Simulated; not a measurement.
Defect calculation: Hf on the Ti site (Hf_Ti) in rock-salt TiC

These are PBE, PAW (plane waves to 420 eV) values and carry that method's errors. Cell and caveats: 64-site cell; 4×4×4 shifted k-points; start: the Ti site; no spin–orbit coupling; no Hubbard U; finite-size errors of tenths of an eV; the relaxation kept the symmetry of the starting site.

Neighbours after relaxation, in Å: of the Hf atom: C 2.22, C 2.22, C 2.22, C 2.22, C 2.22, C 2.22.

Formation energies E_f are those of the neutral cell. Chemical conditions: C-rich (Δμ(Ti) = -1.66 eV, Δμ(Hf) = -1.83 eV, bounded by HfC (Fm-3m); only phases computed here count, gases as isolated molecules at 0 K); Ti-rich (Δμ(Ti) = -0.33 eV, Δμ(Hf) = -0.50 eV, bounded by Ti2C (Fd-3m), HfC (Fm-3m); only phases computed here count, gases as isolated molecules at 0 K). Reference phases: Hf: hcp Hf, Ti: hcp Ti.

```
charge         moment (μB)  point group  largest move off a lattice site (Å)  E_f, C-rich (eV)  E_f, Ti-rich (eV)
------  ------------------  -----------  -----------------------------------  ----------------  -----------------
0       not spin-polarised           Oh                                 0.05              0.48               0.48
```

Point groups are those of the whole cell at tolerances of 0.03 and 0.1 Å ("near" where only the looser one holds); none is given for unsettled states.

All states together cost very roughly 110 core-seconds.
